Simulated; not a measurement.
# CdS: band gap against strain

CdS (wurtzite, P6_3mc, 24.705 Å³/atom at rest, c along z) under a strain ε along c (axis z), the other axes held. PBEsol in a plane-wave DFT program (PAW, default set), 420 eV, 9×9×5 Γ-centred mesh, Fermi-Dirac smearing 0.05 eV; ions are relaxed within the symmetry of each cell. Gaps are the smallest over the k-mesh and a band path, without spin-orbit coupling; in all rows the valence edge lies at Γ and the conduction edge at Γ.

Here s stands for strain and Eg for gap.

```csv
strain (%),gap (eV)
-3.00,?
-1.80,1.161
-1.20,1.140
-0.60,1.117
0.00,1.093
```

**Question.** Fit Eg against s with a straight line, and predict the withheld value at s = -3.00.

**Answer.** Means: s -0.90000, Eg 1.1278. About the means, the sum of products is -0.068100 and the sum of squares of s is 1.8000; the slope is their ratio. Least squares gives Eg = 1.0937 - 0.03783·s. Residuals (row less fit): -0.0008, 0.0009, 0.0006, -0.0007; standard error 0.0011 (degrees of freedom: 2). Over these rows the gap moves by -3.8 ± 0.08 eV per unit strain. At the withheld row, Eg = 1.0937 - 0.03783 × (-3.0) = 1.2072 eV. The calculation gives 1.179 eV, 0.0282 eV below the prediction (32.8 % of the range of Eg over the table's rows with this one filled in). The row lies outside the fitted rows, so this is an extrapolation. From the scatter of the fitted rows alone, a prediction at this place has a standard error of 0.0021 eV, so the miss is 13.4 times that.

The fitted rows bend far too little to account for the miss, so the slope changes more sharply somewhere beyond -1.80 %. In wurtzite crystals, compression along c can swap the order of the uppermost valence levels at Γ, which would bend the gap in this way with both edges still at Γ; the gaps alone don't prove it. Rows are the converged runs of the series near zero and its far end; series whose fitted rows scatter by over a few per cent of the range, as at a crossing or softening among them, aren't shown in this form. Most that stay on the fit to the last digits aren't either.
